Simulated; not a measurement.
The starting structures come from a database of crystals and need not be the phases stable at ambient conditions.

Given:

```yaml
crystal:
  lattice:
    - [2.71078, 0.00000, 0.00000]
    - [0.00000, 2.71078, 0.00000]
    - [0.00000, 0.00000, 3.73837]
  atoms:
    - { symbol: Fe, position: [0.00000, 0.00000, 0.00000] }
    - { symbol: Pd, position: [0.50000, 0.50000, 0.50000] }
```

The cell is taken as given; by PBE it stands under a pressure of 1.8 GPa.

Signs of the converged moments (0: under 0.4 μB), in the order of the atoms: + 0.

Imposed collinear ferromagnetic reference state. Couplings at constrained moments on a 14×14×10 mesh. Fermi-Dirac width 0.1 eV. Tables hold the largest couplings alone.

The couplings belong to E = −Σ(i≠j) J_ij e_i·e_j (unit vectors, each pair twice).

**Question.** Give the site moments and the largest exchange couplings that PBE yields.

**Answer.** Moments (μB, in spheres of 0.41 times each site's shortest bond): Fe1 3.00, Pd 0.38.

```tsv
site	partner	distance (Å)	neighbours	J (meV)
Fe1	Fe1	2.71	4	13.6
Fe1	Fe1	3.74	2	5.72
Fe1	Fe1	3.83	4	11.7
Fe1	Fe1	4.62	8	3.40
Fe1	Fe1	5.35	8	-2.96
Fe1	Fe1	5.42	4	-1.39
Fe1	Fe1	6.59	8	0.67
Fe1	Fe1	7.67	4	0.57
Fe1	Fe1	7.95	8	0.56
Fe1	Fe1	8.13	4	1.54
```

**Question.** Is this order stable, and what ordering temperature do its couplings give?

**Answer.** The imposed order is stable against small rotations, though it was not shown to be the lowest; its couplings give 700 K (Tyablikov) and 940 K (mean field) for classical moments.
